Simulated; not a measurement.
A structure of Bi2Te3 on Bi2Te3 (facing atoms over hollows or bridges) off equilibrium:

```
CELL_PARAMETERS angstrom
      4.35602     0.00000     0.00000
     -2.17801     3.77242     0.00000
      0.00000     0.00000    36.10000
ATOMIC_POSITIONS crystal
  Te 0.33333 0.66667 0.24931
  Bi 0.66667 0.33333 0.29640
  Te 0.00000 0.00000 0.35180
  Bi 0.33333 0.66667 0.40720
  Te 0.66667 0.33333 0.45429
  Te 0.00000 0.00000 0.54571
  Bi 0.66667 0.33333 0.59280
  Te 0.33333 0.66667 0.64820
  Bi 0.00000 0.00000 0.70360
  Te 0.66667 0.33333 0.75069
```

Computed with PBE+D3(BJ) (plane waves to 420 eV, PAW). No spin–orbit coupling. Its k-point mesh 9×9×1, Fermi–Dirac width 0.01 eV. A dipole correction is on.

Task: What forces act on the atoms (eV/Å, in the order given)?

Result: 
| atom | Fx | Fy | Fz |
|---|---|---|---|
| Te1 | 0.000 | 0.000 | -0.249 |
| Bi2 | 0.000 | 0.000 | 0.048 |
| Te3 | 0.000 | 0.000 | 0.011 |
| Bi4 | 0.000 | 0.000 | -0.033 |
| Te5 | 0.000 | 0.000 | 0.384 |
| Te6 | 0.000 | 0.000 | -0.391 |
| Bi7 | 0.000 | 0.000 | 0.039 |
| Te8 | 0.000 | 0.000 | -0.011 |
| Bi9 | 0.000 | 0.000 | -0.049 |
| Te10 | 0.000 | 0.000 | 0.251 |
